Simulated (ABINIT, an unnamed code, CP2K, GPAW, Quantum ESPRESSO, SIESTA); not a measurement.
# One structure in several programs: WSe₂ (P6_3/mmc, 6 atoms in the cell)

Self-consistent single point.

```yaml
crystal:
  lattice:
    - [1.63984, -2.84028, 0.00000]
    - [1.63984, 2.84028, 0.00000]
    - [0.00000, 0.00000, 12.95870]
  atoms:
    - { symbol: W, position: [0.33333, 0.66667, 0.25000] }
    - { symbol: W, position: [0.66667, 0.33333, 0.75000] }
    - { symbol: Se, position: [0.33333, 0.66667, 0.87900] }
    - { symbol: Se, position: [0.66667, 0.33333, 0.37900] }
    - { symbol: Se, position: [0.66667, 0.33333, 0.12100] }
    - { symbol: Se, position: [0.33333, 0.66667, 0.62100] }
```

All programs got the same cell, k-point mesh and kind of occupations (in the unnamed code's words: kpoints.mp_grid.grid = 5 5 1; scf.occupations.method = fermi_dirac; scf.occupations.width = 0.02 eV); potentials, basis and cutoffs are each program's usual ones.

| code | model | pressure (GPa) | largest force (eV/Å) | k-points | cutoff |
|---|---|---|---|---|---|
| Quantum ESPRESSO | PBE, SSSP 1.1.2 efficiency (PBE) pseudopotentials | 4.10 | 0.258 | 5 | 40 Ry |
| ABINIT | PBE, PAW (JTH v2.0 PBE PAW) | 5.11 | 0.266 | 5 | 40 Ry |
| SIESTA | GGA PBE, numerical atomic orbitals DZP, PseudoDojo PBE standard norm-conserving potentials (rewritten from UPF to PSML) | 12.17 | 1.233 | 13 | grid 400 Ry |
| unnamed code | PBE, default PAW files | 4.89 | 0.226 | 5 | default |
| CP2K | PBE, GPW, DZVP-MOLOPT-PBE-GTH basis, GTH-PBE potentials (POTENTIAL_UZH) | 5.55 | 0.268 | 13 | grid 500 Ry |
| GPAW | PBE, GPAW PAW datasets PBE (gpaw-data 1.0.1) | 4.92 | 0.236 | 5 | 600 eV |

The spread over the programs that give each value: pressure within 8.07 GPa; largest force within 1.007 eV/Å.

The starting cell has typed, rounded lattice constants, without a prior relaxation at this level. Its lattice was rescaled by a random factor within 2.5 % of one. On the unnamed code's run: Spin-orbit coupling is off. Spin polarisation is off. In the base run, with a pressure of about 5 GPa the cell is away from its equilibrium volume at this level.

### Question
Why do the programs differ, and what cannot be compared?

### Answer
Differences of this kind can come from the potentials, where these differ, and from what each basis and cutoff leave unconverged. The valence holds different numbers of electrons (Quantum ESPRESSO 52, ABINIT 52, SIESTA 92, the unnamed code 92, CP2K 52, GPAW 52). The zero of total energies and Fermi levels follows the potentials and each program's conventions, so they are not compared here. SIESTA and CP2K use small atom-centred bases, whose incompleteness enters pressures, forces and empty levels differently from a plane-wave cutoff. The unnamed code's pressure is given at a fixed set of plane waves, as the other plane-wave codes print theirs. The programs reduce the same mesh by symmetry to different extents, which changes the work and not the result. In the pressure, SIESTA (by 7.26) lies more than 1 GPa from the median of the plane-wave programs. In the force vectors, SIESTA (by 0.986) lies more than 0.08 eV/Å from the median of the plane-wave programs.

The shared mesh is coarse (it stands for a supercell whose shortest vector is 13 Å), so the values are not converged in it.

This mesh misses zone-boundary points where a band edge of such crystals can lie, so no gaps are given.

Left out of this page: Elk (not drawn, or without a comparable value); FLEUR (with a known weakness of the program).

Keys are those of the unnamed code.
